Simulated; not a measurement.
## CdIn2Te4: stress against strain

CdIn2Te4 (I-4, 34.475 Å³/atom and stress up to 0.01 GPa in the relaxed cell, c along z) under an equal strain ε in the (001) plane with the normal axis free, as in a coherent film. PBEsol in a plane-wave DFT program (PAW, default set), 420 eV, 8×8×8 Γ-centred mesh, Fermi-Dirac smearing 0.05 eV; ions are relaxed, or left where forces stay under 0.02 eV/Å, within the symmetry of each cell. Stress is positive for a compressed cell.

Here s stands for strain and y for stress xx.

| strain (%) | stress xx (GPa) |
|---|---|
| -1.50 | 0.55 |
| -0.75 | 0.26 |
| 0.00 | 0.00 |
| 0.75 | -0.24 |
| 1.50 | -0.46 |
| 3.00 | ? |

The 5 complete rows are fitted with a straight line, y against s. Means: s 0, y 0.022. About the means, the sum of products is -1.8900 and the sum of squares of s is 5.6250; the slope is their ratio. Least squares gives y = 0.022 - 0.3360·s. Residuals (row less fit): 0.024, -0.014, -0.022, -0.010, 0.022; standard error 0.025 (degrees of freedom: 3). The slope gives the biaxial elastic modulus of this plane = 34 ± 1 GPa (± standard error of the fit, which holds the terms cut off).

**Question.** What does the fit predict for y at s = 3.00, and how far is the calculated value from it?

**Answer.** y = 0.022 - 0.3360 × 3.00 = -0.986 GPa. The calculation gives -0.84 GPa, 0.146 GPa above the prediction (10.5 % of the range of y in the table). The row lies outside the fitted rows, so this is an extrapolation. From the scatter of the fitted rows alone, a prediction at this place has a standard error of 0.041 GPa, so the miss is 3.6 times that.

A polynomial of degree 2 through the 8 other runs of the series gives -0.82 there, so most of the miss is curvature that the fit leaves out. The start is a measured cell from the literature; how it stands against other phases or cation orders wasn't checked. Spin-orbit coupling is left out, which can shift these values for the heavy elements here. Rows are the converged runs of the series near zero and its far end; series whose fitted rows scatter by over a few per cent of the range, as at a crossing or softening among them, aren't shown in this form, nor equations of state whose B0' disagrees with the runs' pressures. Most that stay on the fit to the last digits aren't either.
